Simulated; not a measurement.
# Response to strain in Cs2NaBiF6

Consider Cs2NaBiF6 (space group Fm-3m, No. 225).

```xyz
10
Lattice="0.0000 4.6761 4.6761 4.6761 0.0000 4.6761 4.6761 4.6761 0.0000" Properties=species:S:1:pos:R:3 pbc="T T T"
Cs     2.3381     2.3381     2.3381
Cs     7.0142     7.0142     7.0142
Na     4.6761     4.6761     4.6761
Bi     0.0000     0.0000     0.0000
F      4.6761     4.6761     2.2893
F      4.6761     4.6761     7.0629
F      2.2893     4.6761     4.6761
F      7.0629     4.6761     4.6761
F      4.6761     2.2893     4.6761
F      4.6761     7.0629     4.6761
```

Cartesian axes are those of the cell as printed.

Strains are applied to the cell and any free atomic positions relax; under biaxial strain the out-of-plane vector relaxes too; under stress the whole cell relaxes.

Levels (PAW, earlier PAW set): PBE (420 eV, no spin-orbit coupling); PBEsol (420 eV, without spin-orbit coupling).

The base cell above is that of PBE; each level relaxes its own structures.

Notes on the quantities. energy relative to the base: free energy F.

| case | energy relative to the base, PBE | energy relative to the base, PBEsol |
|---|---|---|
| biaxial strain −1.05 %, plane normal [110], relaxed out of plane | +0.8 meV/atom | +0.8 meV/atom |
| biaxial strain +3.55 %, plane normal [111], relaxed out of plane | +8.0 meV/atom | +8.2 meV/atom |
| isotropic strain +5.00 % | +33 meV/atom | +36 meV/atom |
| uniaxial strain ε_xx = +4.33 % | +4.5 meV/atom | +5.3 meV/atom |
| uniaxial strain ε_yy = +0.46 % | +0.1 meV/atom | +0.1 meV/atom |
| tensor shear ε_xz = +0.94 % | +0.4 meV/atom | +0.3 meV/atom |
| uniaxial stress, 2 GPa compression along x | +4.6 meV/atom | +3.5 meV/atom |
| uniaxial stress, 8 GPa compression along z | +41 meV/atom | +34 meV/atom |

The two levels differ by at most about 7.0 meV/atom. They disagree on the order of uniaxial stress, 2 GPa compression along x and uniaxial strain ε_xx = +4.33 % and of 1 more pair.

Beyond what the load breaks, stability against distortions was not tested.
